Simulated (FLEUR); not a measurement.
## Equation of state of rock-salt TiC (space group 225): energy against volume (FLEUR, LDA)

```
CELL_PARAMETERS angstrom
      0.00000     2.08080     2.08080
      2.08080     0.00000     2.08080
      2.08080     2.08080     0.00000
ATOMIC_POSITIONS crystal
  Ti 0.00000 0.00000 0.00000
  C  0.50000 0.50000 0.50000
```

Level of theory: FLEUR with LDA (Perdew-Zunger), all-electron FLAPW (FLEUR), scalar-relativistic valence. Settings: Kmax = 5.13 1/bohr; GmaxXC = 20.5 1/bohr; xcFunctional = pz; jspins = 1; l_soc = F; mode = hist; fermiSmearingEnergy = 0.00183747 Htr; mesh (inpgen div1-3) = 24 24 24; inpgen gamma flag = true; Gmax = 20.5 1/bohr; numbands = 0; maxIterBroyd = 25; imix = Anderson; alpha = 0.05; precondParam = 0; minDistance = 1e-05 me/bohr^3. The cell above is the first row's. The rows scale it uniformly. In all rows fractional positions and the k mesh are held. E is the free energy at the stated smearing, counted from the lowest row.

| V (Å^3/atom) | E (meV/atom) |
|---|---|
| 9.009 | 46.90 |
| 9.205 | 22.58 |
| 9.401 | 7.22 |
| 9.597 | 0.00 |
| 9.793 | 0.10 |
| 9.989 | 6.79 |
| 10.184 | 19.46 |
| 10.380 | 37.54 |
| 10.576 | ? |

Fit E of the 8 rows that show it with the third-order Birch-Murnaghan form, a cubic in V^(-2/3). With u = V^(-2/3) - 0.220, the rows have u = 0.010966, 0.007676, 0.004500, 0.001433, -0.001531, -0.004398, -0.007159, -0.009847. Least squares gives E = -0.827 + 6.48·u + 396360·u² - 4345·u³. Residuals (row less fit): -0.002, 0.005, -0.008, 0.004, 0.008, -0.021, 0.018, -0.006; standard error 0.016 (degrees of freedom: 4). Its minimum lies at u = -0.000008, so V0 = (0.219992)^(-3/2) = 9.691. There d²E/du² = 792700 and d³E/du³ = -26070, so B0 = (4/9) × 9.691^(-7/3) × 792700 × 0.160218 = 282 GPa (the last factor turns the table's units into GPa), and B0' = 4 + (2/3) × 0.219992 × (-26070)/792700 = 4.0.

Problem. Estimate the missing E (V = 10.576); what did the run itself give?

Solution. u = -0.012452, so E = -0.827 + 6.48 × (-0.012452) + 396360 × (-0.012452)² - 4345 × (-0.012452)³ = 60.557 meV/atom. The calculation gives 60.49 meV/atom, 0.067 meV/atom below the prediction (0.1 % of the range of E in the table). The row lies outside the fitted rows, so this is an extrapolation. From the scatter of the fitted rows alone, a prediction at this place has a standard error of 0.038 meV/atom, so the miss is 1.8 times that.

Carrying the step between the two nearest rows on in a straight line would have given 55.62, off by 4.87; series whose last step already gives the withheld value aren't shown. The scan was laid around a cell of about the measured size, scaled by a guess for this functional. The runs keep the symmetry of the cell, so they don't test it for distortions. Spin polarisation is off. Values depend on the basis (sphere radii, cutoffs, local orbitals), which need not be converged. Cutoffs and mesh are single choices, not tested for convergence of this quantity. Series with a scatter that would blur these digits, or in which a gap closes, are not shown. Nor are scans whose minimum lies at an end fitted in this form.
